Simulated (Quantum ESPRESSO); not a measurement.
Output of a Quantum ESPRESSO run (abridged):

```
     Message from routine setup:
     using ibrav=0 with symmetry is DISCOURAGED, use correct ibrav instead
     G-vector sticks info
     --------------------
     sticks:   dense  smooth     PW     G-vecs:    dense   smooth      PW
     Sum        3169    3169    859               117373   117373   16865

     bravais-lattice index     =            0
     lattice parameter (alat)  =      10.9910  a.u.
     unit-cell volume          =     938.8454 (a.u.)^3
     number of atoms/cell      =            8
     number of atomic types    =            3
     number of electrons       =        68.00
     number of Kohn-Sham states=           41
     kinetic-energy cutoff     =      95.0000  Ry
     charge density cutoff     =     380.0000  Ry
     scf convergence threshold =      1.0E-11
     mixing beta               =       0.3000
     number of iterations used =            8  plain     mixing
     Exchange-correlation= PBESOL
                           (   1   4  10   8   0   0   0)

     crystal axes: (cart. coord. in units of alat)
               a(1) = (   0.000000   0.707107   0.707107 )
               a(2) = (   0.707107   0.000000   0.707107 )
               a(3) = (   0.707107   0.707107   0.000000 )

     reciprocal axes: (cart. coord. in units 2 pi/alat)
               b(1) = ( -0.707107  0.707107  0.707107 )
               b(2) = (  0.707107 -0.707107  0.707107 )
               b(3) = (  0.707107  0.707107 -0.707107 )

     ./Zr.upf
     Pseudo is Norm-conserving + core correction, Zval = 12.0
     Using radial grid of 1604 points,  6 beta functions with:

     ./Cr.upf
     Pseudo is Norm-conserving + core correction, Zval = 14.0
     Using radial grid of 1638 points,  6 beta functions with:

     ./F.upf
     Pseudo is Norm-conserving + core correction, Zval =  7.0
     Using radial grid of  832 points,  5 beta functions with:

     atomic species   valence    mass     pseudopotential
   [... lines left out ...]

   Crystallographic axes

     site n.     atom                  positions (cryst. coord.)
         1        Zr     tau(   1) = (  0.5000000  0.5000000  0.5000000  )
         2        Cr     tau(   2) = (  0.0000000  0.0000000  0.0000000  )
         3        F      tau(   3) = (  0.7456500  0.2543500  0.7456500  )
         4        F      tau(   4) = (  0.2543500  0.7456500  0.2543500  )
         5        F      tau(   5) = (  0.7456500  0.2543500  0.2543500  )
         6        F      tau(   6) = (  0.2543500  0.7456500  0.7456500  )
         7        F      tau(   7) = (  0.7456500  0.7456500  0.2543500  )
         8        F      tau(   8) = (  0.2543500  0.2543500  0.7456500  )

     number of k points=    10  Fermi-Dirac smearing, width (Ry)=  0.0073
                       cart. coord. in units 2pi/alat
        k(    1) = (   0.0000000   0.0000000   0.0000000), wk =   0.0080000
        k(    2) = (   0.1414214   0.1414214  -0.1414214), wk =   0.0640000
        k(    3) = (   0.2828427   0.2828427  -0.2828427), wk =   0.0640000
   [... 7 lines left out ...]

     Dense  grid:   117373 G-vectors     FFT dimensions: (  72,  72,  72)

     Initial potential from superposition of free atoms

     starting charge      67.9965, renormalised to      68.0000
     Self-consistent Calculation

     iteration #  1     ecut=    95.00 Ry     beta= 0.30
     Davidson diagonalization with overlap

---- Real-time Memory Report at c_bands before calling an iterative solver
           334 MiB given to the printing process from OS
           317 MiB allocation reported by mallinfo(arena+hblkhd)
------------------
     ethr =  1.00E-02,  avg # of iterations =  2.3

     total energy              =    -574.04671423 Ry
     estimated scf accuracy    <       1.81722117 Ry

     total magnetization       =     3.01 Bohr mag/cell
     absolute magnetization    =     3.24 Bohr mag/cell

     iteration #  2     ecut=    95.00 Ry     beta= 0.30
     Davidson diagonalization with overlap

---- Real-time Memory Report at c_bands before calling an iterative solver
           419 MiB given to the printing process from OS
           401 MiB allocation reported by mallinfo(arena+hblkhd)
------------------
     ethr =  2.67E-03,  avg # of iterations =  2.5

     total energy              =    -574.48041157 Ry
   [... lines left out ...]
     estimated scf accuracy    <          1.1E-10 Ry

     total magnetization       =     4.00 Bohr mag/cell
     absolute magnetization    =     4.05 Bohr mag/cell

     iteration # 16     ecut=    95.00 Ry     beta= 0.30
     Davidson diagonalization with overlap

---- Real-time Memory Report at c_bands before calling an iterative solver
           473 MiB given to the printing process from OS
           459 MiB allocation reported by mallinfo(arena+hblkhd)
------------------
     ethr =  1.59E-13,  avg # of iterations =  3.1

     Magnetic moment per site  (integrated on atomic sphere of radius R)
     atom   1 (R=0.143)  charge=  7.2144  magn=  0.0358
     atom   2 (R=0.148)  charge= 11.2488  magn=  3.2038
     atom   3 (R=0.143)  charge=  6.5648  magn=  0.0102
     atom   4 (R=0.143)  charge=  6.5648  magn=  0.0102
     atom   5 (R=0.143)  charge=  6.5648  magn=  0.0102
     atom   6 (R=0.143)  charge=  6.5648  magn=  0.0102
     atom   7 (R=0.143)  charge=  6.5648  magn=  0.0102
     atom   8 (R=0.143)  charge=  6.5648  magn=  0.0102
     End of self-consistent calculation

 ------ SPIN UP ------------

          k = 0.0000 0.0000 0.0000 ( 14649 PWs)   bands (ev):

   -67.9490 -46.3182 -39.5151 -39.5151 -39.5151 -24.9182 -24.9182 -24.9182
   -20.2348 -20.0451 -20.0451 -19.2043 -19.2043 -19.2043  -3.7562  -3.6721
    -3.6721  -2.6547  -2.6547  -2.6547  -2.1611  -2.1611  -2.1611  -1.0320
    -1.0320  -1.0320  -0.9940  -0.9940  -0.9940  -0.4569  -0.4569  -0.4569
     3.5162   3.5162   3.5162   4.7984   4.7984   6.7280   6.7280   6.7280
     7.1066

     occupation numbers
     1.0000   1.0000   1.0000   1.0000   1.0000   1.0000   1.0000   1.0000
     1.0000   1.0000   1.0000   1.0000   1.0000   1.0000   1.0000   1.0000
     1.0000   1.0000   1.0000   1.0000   1.0000   1.0000   1.0000   1.0000
     1.0000   1.0000   1.0000   1.0000   1.0000   1.0000   1.0000   1.0000
     1.0000   1.0000   1.0000   0.9394   0.9394   0.0000   0.0000   0.0000
     0.0000

          k = 0.1414 0.1414-0.1414 ( 14668 PWs)   bands (ev):

   -67.9490 -46.3182 -39.5151 -39.5151 -39.5151 -24.9217 -24.9184 -24.9184
   -20.1810 -20.0453 -20.0453 -19.2605 -19.2040 -19.2040  -3.6049  -3.6049
    -3.5952  -2.5984  -2.5452  -2.5452  -2.2604  -2.1884  -2.1884  -1.2678
    -1.2041  -1.2041  -1.0246  -1.0246  -0.9478  -0.5345  -0.5345  -0.5078
     3.5895   3.5968   3.5968   4.9572   4.9572   6.6705   6.6965   6.6965
     7.5108

     occupation numbers
     1.0000   1.0000   1.0000   1.0000   1.0000   1.0000   1.0000   1.0000
     1.0000   1.0000   1.0000   1.0000   1.0000   1.0000   1.0000   1.0000
     1.0000   1.0000   1.0000   1.0000   1.0000   1.0000   1.0000   1.0000
     1.0000   1.0000   1.0000   1.0000   1.0000   1.0000   1.0000   1.0000
     1.0000   1.0000   1.0000   0.7600   0.7600   0.0000   0.0000   0.0000
     0.0000

   [... 8 blocks of this kind left out ...]

 ------ SPIN DOWN ----------

          k = 0.0000 0.0000 0.0000 ( 14649 PWs)   bands (ev):

   -64.0082 -46.2707 -35.5388 -35.5388 -35.5388 -24.8658 -24.8658 -24.8658
   -20.2034 -20.0214 -20.0214 -19.1724 -19.1724 -19.1724  -3.5852  -3.4902
    -3.4902  -2.5510  -2.5510  -2.5510  -2.0783  -2.0783  -2.0783  -1.0087
   [... lines left out ...]
     the Fermi energy is     5.0725 ev
!    total energy              =    -574.52690052 Ry
   [... lines left out ...]
     hartree contribution      =     226.44826244 Ry
     xc contribution           =    -111.21350569 Ry
     ewald contribution        =    -288.98687816 Ry

     total magnetization       =     4.00 Bohr mag/cell
     absolute magnetization    =     4.05 Bohr mag/cell

     convergence has been achieved in  16 iterations

     Forces acting on atoms (cartesian axes, Ry/au):

     atom    1 type  1   force =     0.00000000    0.00000000    0.00000000
     atom    2 type  2   force =     0.00000000    0.00000000    0.00000000
     atom    3 type  3   force =     0.00000000    0.00013541    0.00000000
     atom    4 type  3   force =    -0.00000000   -0.00013541    0.00000000
     atom    5 type  3   force =    -0.00013541    0.00000000   -0.00000000
     atom    6 type  3   force =     0.00013541    0.00000000    0.00000000
     atom    7 type  3   force =     0.00000000    0.00000000    0.00013541
     atom    8 type  3   force =     0.00000000   -0.00000000   -0.00013541

     Total force =     0.000332     Total SCF correction =     0.000006

          total   stress  (Ry/bohr**3)                   (kbar)     P=      -21.45
  -0.00014584   0.00000000   0.00000000          -21.45        0.00        0.00
   0.00000000  -0.00014584   0.00000000            0.00      -21.45        0.00
   0.00000000   0.00000000  -0.00014584            0.00        0.00      -21.45

   JOB DONE.
```

Question: Write an input that gives this output.

Answer: Other spellings and defaults could give the same log, and not every line can be read from it. The input that was run (DFT, PBEsol, plane waves, PseudoDojo standard norm-conserving (PBESOL) pseudopotentials):

```fortran
&control
   calculation = 'scf'
   prefix = 'zrcrf6'
   outdir = './tmp/'
   pseudo_dir = './'
   verbosity = 'high'
   tprnfor = .true.
   tstress = .true.
/
&system
   ibrav = 0
   nat = 8
   ntyp = 3
   ecutwfc = 95
   occupations = 'smearing'
   smearing = 'fermi-dirac'
   degauss = 0.0073499
   nspin = 2
   starting_magnetization(2) = 0.214
/
&electrons
   conv_thr = 1.0e-11
   mixing_beta = 0.3
/
ATOMIC_SPECIES
Zr    91.2240  Zr.upf
Cr    51.9961  Cr.upf
F     18.9984  F.upf
ATOMIC_POSITIONS angstrom
Zr    4.11265700    4.11265700    4.11265700
Cr    0.00000000    0.00000000    0.00000000
F     4.11265700    6.13320538    4.11265700
F     4.11265700    2.09210862    4.11265700
F     2.09210862    4.11265700    4.11265700
F     6.13320538    4.11265700    4.11265700
F     4.11265700    4.11265700    6.13320538
F     4.11265700    4.11265700    2.09210862
K_POINTS automatic
5 5 5  0 0 0
CELL_PARAMETERS angstrom
   0.00000000     4.11265700     4.11265700
   4.11265700     0.00000000     4.11265700
   4.11265700     4.11265700     0.00000000
```

The starting cell comes from a database of computed structures (which also holds hypothetical and non-ambient phases and stackings), without a prior relaxation at this level. Its lattice was rescaled by a random factor within 2.5 % of one. With one magnetic atom in the cell only a parallel order is possible.
